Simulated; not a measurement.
SiSn (model structure, started from the h-BN type, P6₃/mmc, No. 194, 4 atoms in the cell): properties by level of theory

```tsv
level (code)	equilibrium lattice constant a (Å)	c axis length (Å)	enthalpy of formation (eV/atom)
PBE	4.721	5.636	0.400
PBEsol	4.661	5.559	0.404
PBE-D3(BJ)	4.659	5.585	0.445
```

The program's density-functional and Hartree–Fock values are scalar-relativistic unless marked +SOC, with PAW data made under PBE.

Computed values are for the static lattice.

A model structure was made by putting elements into a prototype or built by hand; it is no filed structure, need not be a known phase, and can be a saddle point held by its symmetry.

The program is a code for electronic structure.
